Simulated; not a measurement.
System: YN (model structure, started from the GeS type, Fm-3m, No. 225, 8 atoms in the cell). Method: HSE06+SOC (PAW).

Numerical settings: plane-wave cutoff 460 eV, 4×6×6 k mesh (along the axes of the cell as run), Fermi–Dirac smearing 0.01 eV, PAW data made under PBE.

Cell (relaxed with PBEsol):

```xyz
8
Lattice="9.7124 0.0000 0.0000 0.0000 3.4340 0.0000 0.0000 0.0000 3.4341" Properties=species:S:1:pos:R:3 pbc="T T T"
Y      1.2140     0.8585     0.8585
Y      3.6422     2.5755     2.5756
Y      8.4984     2.5755     2.5755
Y      6.0703     0.8585     0.8585
N      8.4984     0.8585     0.8585
N      6.0703     2.5755    -0.8585
N      1.2141     2.5755     2.5755
N      3.6422     0.8585     4.2926
```

Problem. Estimate the band gap that the calculation returns.

Solution. 
- band gap = 1.03 eV (on the SCF k mesh)

Note: cell and atoms aren't relaxed at this level (pressure 2.8 GPa).

Computed values are for the static lattice.

Computing time: around 30 core-minutes (rough).

A model structure was made by putting elements into a prototype or built by hand; here it ended with the formula and space group of a phase in our tables.
